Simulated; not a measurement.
# Habitual settings against a tight run: CaCl2 (P4_2/mnm, 6 atoms in the cell)

Self-consistent single point.

```xyz
6
Lattice="6.4853 0.0000 0.0000 0.0000 6.4853 0.0000 0.0000 0.0000 4.2366" Properties=species:S:1:pos:R:3 pbc="T T T"
Ca     3.2427     3.2427     2.1183
Ca     0.0000     0.0000     0.0000
Cl     4.5190     4.5190     0.0000
Cl     1.9663     1.9663     0.0000
Cl     5.2090     1.2763     2.1183
Cl     1.2763     5.2090     2.1183
```

Method: LDA (PW92), default PAW files made with PBE (plane waves).

Base settings: basis.ecutwfc = 420 eV; kpoints.mp_grid.grid = 3 3 4; hamiltonian.xc = lda; hamiltonian.pseudopotentials = {kind: paw} (the program's default PAW files); scf.occupations.method = fixed.

Tight run (finer mesh or higher cutoff; not a proven limit): basis.ecutwfc: 420 eV → 590 eV; kpoints.mp_grid.grid: 3 3 4 → 5 5 6; scf.convergence.dr2_threshold: default (1e-07 eV) → 1e-09 eV. It gave top of the valence band (on the code's own zero) 1.09 eV; gap on the k-point mesh 4.97 eV; pressure -3.82 GPa; largest force (vector length) 0.119 eV/Å.

Quick runs, as changes from the base:
- A: the base itself
- B: basis.ecutwfc: 420 eV → 210 eV; kpoints.mp_grid.grid: 3 3 4 → 4 4 4; hamiltonian.xc: lda → pbesol; kpoints.mp_grid.shift: default → 0.5 0.5 0.5 [PBEsol]
- C: basis.ecutwfc: 420 eV → 210 eV; kpoints.mp_grid.grid: 3 3 4 → 2 2 2; hamiltonian.xc: lda → pbesol [PBEsol]
- D: basis.ecutwfc: 420 eV → 250 eV; kpoints.mp_grid.grid: 3 3 4 → 1 1 1
- E: kpoints.mp_grid.grid: 3 3 4 → 3 3 3; hamiltonian.xc: lda → b3lyp [B3LYP]
- F: kpoints.mp_grid.grid: 3 3 4 → 3 3 3; hamiltonian.xc: lda → hse06 [HSE06]

Dashes: energy of B, C, E, F, another energy zero; count of E, F, another kind of functional, whose work the count does not hold.

Gaps are read on each run's own mesh, which may miss the band edges.

† marks runs with another functional, U, potentials or spin treatment: their distance from the tight run is not a convergence error alone.

The count of work is k-points × plane waves × bands × iterations; it is no time. 

Pressures in the table are the program's without its Pulay estimate, at a fixed set of plane waves; the tight run's value above holds the estimate.

The starting cell comes from a database of computed structures (which also holds hypothetical and non-ambient phases and stackings), without a prior relaxation at this level. Its lattice was rescaled by a random factor within 2.5 % of one. In the base run, with a pressure of about -4 GPa the cell is away from its equilibrium volume at this level.

| run | energy less tight (meV/atom) | pressure less tight (GPa) | largest miss in a force vector (eV/Å) | gap on the mesh less tight (eV) | count of work / tight |
|---|---|---|---|---|---|
| A | 0.4 | 0.00 | 0.000 | 0.000 | 0.17 |
| B† | – | -11.41 | 0.052 | 0.794 | 0.040 |
| C† | – | -11.31 | 0.043 | 0.230 | 0.040 |
| D | 485.8 | -1.70 | 0.748 | -0.142 | 0.0086 |
| E† | – | 3.73 | 0.088 | 2.063 | – |
| F† | – | 2.86 | 0.055 | 1.770 | – |

Among the runs at the tight run's level, the energy misses run from 0.4 to 485.8 meV/atom.

Left out of this page: 2 runs of the series outside the window shown, repeating another row's setting, or not comparable.

Keys are those of the program.
